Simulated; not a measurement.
## What 2 GPa uniaxial tension along x does to NbN

The reference is NbN in the rock salt structure (space group Fm-3m, No. 225; a = 4.4221 Å; relaxed with 0.1 eV smearing). Axes: x, y, z lie along the cube axes.

The change: 2 GPa uniaxial tension along x; all other stress components relax to zero.

Calculations: plane-wave PAW DFT at the PBE level (unnamed code 420 eV), scalar-relativistic without spin-orbit coupling. Settings: 22×22×22 k-points, 0.1 eV Fermi–Dirac smearing.

- Volume per atom = 10.83 Å³ (base 10.81 Å³)
- Space group = I4/mmm (No. 139) (base Fm-3m (No. 225))
- Shortest interatomic distance = 2.210 Å (base 2.211 Å)
- Energy relative to the base (free energy F) = +0.2 meV/atom
- Band gap = zero (base zero)
- Strain response (xx, yy, zz) = (+0.34, −0.06, −0.06) %
- Secant Young's modulus along x = 580 GPa
- Mean lateral Poisson ratio = 0.17

Only the symmetry that the load breaks is released, and stability is untested.
